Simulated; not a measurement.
BP under load (space group F-43m), PBEsol, rigid bands. Condition of this run: hydrostatic pressure -2 GPa (the target of the relaxation). Band gap 1.13 eV, N_c = 3.94e19 cm⁻³ and N_v = 3.68e19 cm⁻³ at 300 K, conductivity masses of 0.328 mₑ (electrons) and 0.384 mₑ (holes). Take k_BT = 0.02585 eV.

Question: A film of it is 3 nm thick. Estimate the confinement energies in an infinite well.

Answer: ħ²π²/(2m t²) = 0.376 eV·nm²/(m/mₑ × t²) gives 127 meV for electrons and 109 meV for holes, so the gap would widen to about 1.37 eV. Finite barriers and nonparabolic bands lower this, and with several valleys or bands the heaviest mass along the normal sets the lowest level, not this average.

Question: Find the intrinsic carrier density and the intrinsic Fermi level.

Answer: n_i = √(N_c N_v) exp(−E_g/2k_BT) = 3.81e19 × exp(−21.86) = 1.2e10 cm⁻³. The level lies (k_BT/2) ln(N_v/N_c) = -1 meV from mid-gap (positive towards the conduction band). Each 0.1 eV added to the gap lowers n_i by a factor of 6.9.

Question: What thermal injection velocity √(2k_BT/πm) limits a ballistic channel?

Answer: 9.39e6 cm/s for electrons and 8.68e6 cm/s for holes, a ratio of √(m_h/m_e) = 1.08, for dilute carriers.

Rigid bands with the computed gap. PBEsol underestimates the gap of BP, so the real intrinsic density is orders of magnitude lower than this estimate. The masses take one relaxation time for all states. Spin-orbit coupling is left out; where it splits the top of the valence band, N_v and the p-type Seebeck coefficient come out somewhat high without it.
